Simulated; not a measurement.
Abridged unnamed-code output:

```
Pseudopotential: I, paw, valence charge 17
Pseudopotential: Hg, paw, valence charge 20
Crystal: 6 atoms, lattice volume = 193.846 Å³
Basis set: ecut = 420 eV, 3789 PW (Γ), exchange–correlation on 60×60×192 points (8 copies of the dense FFT grid, shifted against one another)
Bands: 65, of which v1, the nominal top of the filled ones, is band 54 counted from 1 (53 counted from 0)
Symmetry: 12 space group operations
k-points: 14 of 72 (time reversal used)
Functional: x = pbe(κ = 0.804, μ = 0.2195149727645171), c = pbe(β = 0.06672455060314922), warm-up for x = pbe(κ = 0.804, μ = 0.2195149727645171) + 0.25 (exact …
SCF iter   1: F=—  HF=-57685.936831 eV  |F-HF|=—  |Δ(HF+E_count)|=         —  Δρ=4.30e-2  dr2=1.03e1  ethr=1.00e-1  ⟨swp⟩=8.0  Hψ=2586  notcnv=0
SCF iter   2: F=—  HF=-57685.582249 eV  |F-HF|=—  |Δ(HF+E_count)|=   3.55e-1  Δρ=3.29e-2  dr2=9.22e0  ethr=9.56e-3  ⟨swp⟩=5.4  Hψ=2540  notcnv=0  defer=4
SCF 1 stopped early in 7 iterations: F = -57683.473493 eV  dr2 = 6.10e-6
Crystal: 6 atoms, lattice volume = 193.846 Å³
Functional: x = pbe(κ = 0.804, μ = 0.2195149727645171) + 0.25 (exact − pbe) at short range (hse, ω = 0.20786987370883472 Å⁻¹), c = pbe(β = 0.06672455060314922); HSE06 as pw.x's `hse` composes it (authors' and Libxc's form: `xc: wpbeh`)
SCF iter   1: F=—  HF=-57708.669218 eV  |F-HF|=—  |Δ(HF+E_count)|=         —  Δρ=5.87e-3  dr2=5.10e-2  ethr=5.65e-8  ⟨swp⟩=10.2  Hψ=4579  notcnv=0
SCF iter   2: F=—  HF=-57708.652879 eV  |F-HF|=—  |Δ(HF+E_count)|=   1.63e-2  Δρ=1.06e-3  dr2=4.83e-3  ethr=5.65e-8  ⟨swp⟩=5.0  Hψ=3665  notcnv=0
SCF 2 stopped early in 8 iterations: F = -57708.684004 eV  dr2 = 8.37e-6
Crystal: 6 atoms, lattice volume = 193.846 Å³
SCF iter   1: F=—  HF=-57708.683835 eV  |F-HF|=—  |Δ(HF+E_count)|=         —  Δρ=4.93e-5  dr2=2.56e-6  ethr=5.90e-7  ⟨swp⟩=5.1  Hψ=2172  notcnv=0
SCF iter   2: F=—  HF=-57708.683835 eV  |F-HF|=—  |Δ(HF+E_count)|=   8.67e-7  Δρ=2.32e-5  dr2=6.49e-7  ethr=2.21e-9  ⟨swp⟩=4.1  Hψ=2172  notcnv=0  defer=1
SCF 3 converged in 3 iterations: F = -57708.683835 eV  dr2 = 6.71e-8
Free energy (F): -57708.683836 eV
Internal energy: -57708.683836 eV  (E = F + TS)
E sigma→0 (E₀):  -57708.683836 eV
Fermi energy:    8.806978 eV
```

Problem. What was computed, and what are the main results?

Solution. HgI2, 6 atoms in the cell, with HSE06/PAW in the unnamed code, no SOC, earlier PAW set. The last SCF converged to F = -57708.683836 eV, or -9618.1140 eV per atom. The total energy compares only with runs of the same code, potentials and settings.

Single points use the geometry relaxed with PBEsol-D3(BJ). The hybrid gap comes from the SCF mesh plus the semilocal run's edge points and a few special points and is an upper bound. Spin-orbit coupling, missing from the scalar runs, can matter with Hg and I. Stability against distortions was not tested. The cell was made from HgI2 in the 2H-MoS2 type structure (space group P6_3/mmc, No. 194; a hypothetical phase, not in the database extracts checked; layered, stacked along the Cartesian z axis) by this change: the layers are restacked (two layers a cell, second shifted by a/√3 one way, start P-6m2; a/√3 is a third of the long diagonal of a hexagonal layer's cell, and shifts in brackets are in units of the in-plane vectors) and relaxed.
